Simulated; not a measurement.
Consider a 16-atom cell of (Ru,Mo) started in the hexagonal close-packed structure, site fractions Ru 0.750, Mo 0.250, short-range order -0.06 in the first shell of the mixed sites (0 is random, a negative value favours unlike neighbours), space group P1 at the end. Its start:

```yaml
crystal:
  lattice:
    - [0.01305, -4.74787, -4.40190]
    - [-0.00242, 4.76924, -4.42543]
    - [5.49154, -0.01963, 4.40691]
  atoms:
    - { symbol: Ru, position: [0.59220, 0.41239, 0.24749] }
    - { symbol: Ru, position: [0.20814, 0.54400, 0.99713] }
    - { symbol: Mo, position: [0.68809, 0.01497, 0.98960] }
    - { symbol: Ru, position: [0.33721, 0.16567, 0.75758] }
    - { symbol: Ru, position: [0.45709, 0.78974, 0.50182] }
    - { symbol: Ru, position: [0.95825, 0.28992, 0.49083] }
    - { symbol: Ru, position: [0.08705, 0.92532, 0.25666] }
    - { symbol: Ru, position: [0.82896, 0.66767, 0.74414] }
    - { symbol: Mo, position: [0.54814, 0.20031, 0.49570] }
    - { symbol: Mo, position: [0.17606, 0.34222, 0.24709] }
    - { symbol: Ru, position: [0.66584, 0.83237, 0.25682] }
    - { symbol: Ru, position: [0.28518, 0.95781, 0.00352] }
    - { symbol: Ru, position: [0.41175, 0.56947, 0.74500] }
    - { symbol: Ru, position: [0.91373, 0.09419, 0.75902] }
    - { symbol: Ru, position: [0.04799, 0.71201, 0.50094] }
    - { symbol: Mo, position: [0.79433, 0.48196, 0.00668] }
```

The mixing enthalpy is taken against end members started in the hexagonal close-packed type and relaxed in the same cell and mesh. Ru stayed in that type, but Mo left it for an orthorhombic structure (Cmcm) of lower energy, so the mixing enthalpy and Vegard's line refer to this form of Mo, not to hexagonal close-packed Mo.

Calculation: r2SCAN (plane waves to 500 eV, PAW). No spin–orbit coupling; the runs are not spin-polarised. Its k-point mesh 6×6×6, Fermi–Dirac width 0.05 eV.

```csv
end member,weight,volume per atom (Å³)
Ru,0.750,13.49
Mo,0.250,15.93
```

### Question
Predict the alloy's volume, bond lengths and mixing enthalpy.

### Answer
- volume per atom: 14.01 Å³
- Ru–Ru bonds: 2.702 Å on average, from 2.636 to 2.767 (53)
- Mo–Ru bonds: 2.704 Å on average, from 2.599 to 2.784 (38)
- shortest Mo–Mo bond: 2.713 Å
- mixing enthalpy per site of the mixed sublattice: -108 meV
- departure of the mean lattice parameter from Vegard's line: -0.2 %
